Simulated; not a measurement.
```
CELL_PARAMETERS angstrom
      4.19628     0.00000     0.00000
     -2.09814     3.63409     0.00000
      0.00000     0.00000     6.82840
ATOMIC_POSITIONS crystal
  Cd 0.00000 0.00000 0.99920
  S  0.00000 0.00000 0.37580
  Cd 0.66667 0.33333 0.49920
  S  0.66667 0.33333 0.87580
```

Levels used, each named beside its values: PBE (plane waves to 420 eV, PAW); HSE06 (plane waves to 420 eV, PAW). Geometries and values that name no level are of the first. Spin–orbit coupling is left out; PBE gaps are too small against experiment. Its k-point mesh 9×9×5, Fermi–Dirac width 0.01 eV. HSE06 ran on meshes of its own (6×6×3); its edges and gaps are taken over the mesh and over extra points off it, mostly where PBE has its edges.

Problem. Which polytype is this, and how does it compare with the cubic form?

Solution. CdS 2H (hh), stacking AC, hexagonality 100 %, space group P6_3mc; -1.3 meV/atom against 3C, layer spacing over a = 0.8136 (ideal 0.8165), PBE gap 1.11 eV, HSE06 gap 2.12 eV.
